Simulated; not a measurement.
This concerns the strain energy of AlN, cell A over cell B. The value is E(A) − E(B), in meV per atom.

A: AlN (wurtzite, P6₃mc), 4 atoms in the cell, strained: lattice held at the given values, k-point mesh 11×11×6 on the run's own vectors.
```yaml
crystal:
  lattice:
    - [3.00345, 0.00000, 0.00000]
    - [-1.50172, 2.60106, 0.00000]
    - [0.00000, 0.00000, 5.11730]
  atoms:
    - { symbol: Al, position: [0.66667, 0.33333, 0.50464] }
    - { symbol: Al, position: [0.33333, 0.66667, 0.00464] }
    - { symbol: N, position: [0.66667, 0.33333, 0.87536] }
    - { symbol: N, position: [0.33333, 0.66667, 0.37536] }
```

B: AlN (wurtzite, P6₃mc), 4 atoms in the cell, nearly unstrained at PBE: lattice held at the given values, k-point mesh 11×11×6 on the run's own vectors.
```xyz
4
Lattice="3.1286 0.0000 0.0000 -1.5643 2.7094 0.0000 0.0000 0.0000 5.0170" Properties=species:S:1:pos:R:3 pbc="T T T"
Al     1.5643     0.9031     2.5049
Al     0.0000     1.8063     5.0134
N      1.5643     0.9031     4.4185
N      0.0000     1.8063     1.9100
```

Computed with an electronic-structure code (plane waves, PAW), the program's default PAW set, cutoff 420 eV, 500 eV for r2SCAN. The structures are at rest with PBE, within the held lattices; other levels are single points on them. HSE06 runs on coarser k-point meshes, mended by the PBE difference between the two meshes. Neutral cells; Fermi-Dirac smearing of at most 0.05 eV in the solids, energies taken to zero width. The lattices are those relaxed with PBE or held as stated, so at other levels the solids can be strained, which adds to the spread. A dispersion term (D3(BJ), or D4 for r2SCAN) was computed beside these levels and is taken off wherever the name lacks it. No zero-point or thermal terms.

**Question.** What is the computed value (HSE06)?

**Answer.** 34 meV/atom for A less B, so AlN (wurtzite, P6₃mc) (B) lies lower.

**Question.** What do the other levels give, and how wide is the spread?

**Answer.** 
| Method | value (meV/atom) | less HSE06 |
|---|---|---|
| PBE | 53 | 19 |
| r2SCAN | 37 | 3 |

The levels span 19 meV/atom, from HSE06 (34) to PBE (53).

The program is a code for electronic structure.
